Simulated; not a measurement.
Amorphous germanium oxide (Ge₁₈O₃₆), 54 atoms at 3.44 g/cm³, one PBE-relaxed geometry, zone centre. Methods: PBE, scalar-relativistic without spin-orbit coupling; HSE06, scalar-relativistic without spin-orbit coupling. Plane waves to 420 eV (r2SCAN 500 eV); exact exchange is cut at the cell's faces. At PBE the levels at the filled edge of the gap are localised (band-tail or defect states). All rungs ran without spin polarisation.

A CHGNet melt-quench gave the starting glass, which DFT then relaxed. O atoms were pushed apart under 1.9 Å during the dynamics, to hinder bonds among them. It is the lowest in DFT energy of 2 quenches. It is a model cell: composition and starting density were chosen by hand, and all elements were melted together. No dispersion term was used. Its density started from a set value of 3.71 and ended at 3.44 g/cm³. Cooling (nominally 84 K/ps over its main leg) ran many orders faster than in experiment, which tends to leave more defects and strain. One small periodic cell is one sample of the glass; other quenches scatter about these values. The volume was free in the relaxation, at fixed shape. Stress components on the final sampling reach 2.3 GPa.

The relaxation ran on the zone centre alone. At PBE the level gap is 2.74 eV on a 2×2×2 Γ-centred mesh, and the spacing at the zone centre alone 2.77 eV.

Question: What zone-centre spacing does HSE06 give, roughly?

Answer: 4.59 eV (+1.82 eV against PBE).

The highest filled and the lowest empty state spread over these numbers of atoms (participation numbers): PBE: 9.5 and 45.3; HSE06: 9.5 and 45.0.
